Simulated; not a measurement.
Results of PBEsol-D3(BJ) (PAW) for A15 Cr3Si.

Numerical settings: plane-wave cutoff 520 eV, 12×12×12 k mesh, Fermi–Dirac smearing 0.05 eV, no spin polarisation, scalar-relativistic PAW data made under PBE.

Cell (relaxed at this level):

```cif
data_Cr6Si2
_chemical_formula_sum 'Cr6 Si2'
_space_group_name_H-M_alt 'Pm-3n'
_space_group_IT_number 223
_space_group_name_Hall '-P 4n 2 3'
_cell_length_a 4.42663
_cell_length_b 4.42663
_cell_length_c 4.42663
_cell_angle_alpha 90.000
_cell_angle_beta 90.000
_cell_angle_gamma 90.000
loop_
_atom_site_label
_atom_site_type_symbol
_atom_site_symmetry_multiplicity
_atom_site_Wyckoff_symbol
_atom_site_fract_x
_atom_site_fract_y
_atom_site_fract_z
_atom_site_occupancy
Cr1 Cr 6 c 0.00000 0.50000 0.25000 1
Si1 Si 2 a 0.00000 0.00000 0.00000 1
```

Give the computed bulk modulus and pressure derivative B′ of the bulk modulus.


- bulk modulus: 282 GPa
- pressure derivative B′ of the bulk modulus: 4.2

The run finds no gap.

Computing time: around 5 core-minutes (rough).
